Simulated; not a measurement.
Here is the system:

```xyz
2
Lattice="0.0888 3.3723 3.1475 3.3723 0.0888 3.1475 3.4611 3.4611 0.0000" Properties=species:S:1:pos:R:3 pbc="T T T"
Cd     0.0000     0.0000     0.0330
Te     1.7306     1.7306     1.5407
```

Calculation: r2SCAN with spin-orbit coupling, rigid bands (plane waves, PAW). Condition of this run: uniaxial stress along [110] of -2 GPa (compression positive) (the target of the relaxation). How the cell was made: cell and atoms relaxed with r2SCAN, then loaded as said.

### Question
Predict the electron conductivity mass (n e² τ/σ) at 300 K, by direction if it differs.

### Answer
0.096 (x), 0.096 (y), 0.090 (z) mₑ, from the diagonal components of σ at light doping. A small positive σxy makes electrons slightly lighter along [110] than across it in the xy plane.

### Question
Predict the hole conductivity mass (n e² τ/σ) at 300 K, by direction if it differs.

### Answer
0.43 (x), 0.43 (y), 0.31 (z) mₑ, again from the diagonal components of σ. The equal x and y values do not mean isotropy in the plane: x and y are not principal axes, and σxy is large and negative, so holes are much heavier along the stress axis [110] than across it in the xy plane.

### Question
And the band gap?

### Answer
0.75 eV at this level; semilocal functionals usually fall short of the measured gap.

Rigid bands, one relaxation time for all states, no polarons.
